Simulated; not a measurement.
We consider Fe2Ge (P6₃/mmc, No. 194; start mp-20432), described by LDA (plane waves, PAW).

Numerical settings: plane-wave cutoff 500 eV, 12×12×8 k mesh (along the axes of the cell as run), Fermi–Dirac smearing 0.05 eV, ferromagnetic start (all Fe moments parallel), scalar-relativistic PAW data made under PBE.

Cell (relaxed at this level):

```yaml
crystal:
  lattice:
    - [4.00781, 0.00000, 0.00000]
    - [-2.00390, 3.47086, 0.00000]
    - [0.00000, 0.00000, 4.83439]
  atoms:
    - { symbol: Fe, position: [0.00000, 0.00000, 0.00000] }
    - { symbol: Fe, position: [0.00000, 0.00000, 0.50000] }
    - { symbol: Fe, position: [0.66667, 0.33333, 0.75000] }
    - { symbol: Fe, position: [0.33333, 0.66667, 0.25000] }
    - { symbol: Ge, position: [0.66667, 0.33333, 0.25000] }
    - { symbol: Ge, position: [0.33333, 0.66667, 0.75000] }
```

### Question
Predict the magnetic moment (largest site, within a sphere).

### Answer

magnetic moment (largest site, within a sphere): 2.06 μB

The run finds no gap.

Note: the magnetic order was assumed, not searched for or taken from measurement; the relaxation could not lower the start's symmetry, so the cell can be a saddle point above a distorted one.

Moments are spin moments.

Static lattice: no zero-point or thermal effects.

Computing time: around 6 core-minutes (rough).

A start named mp-… is a Materials Project structure, which can be a computed phase never made.

The program is a first-principles code.
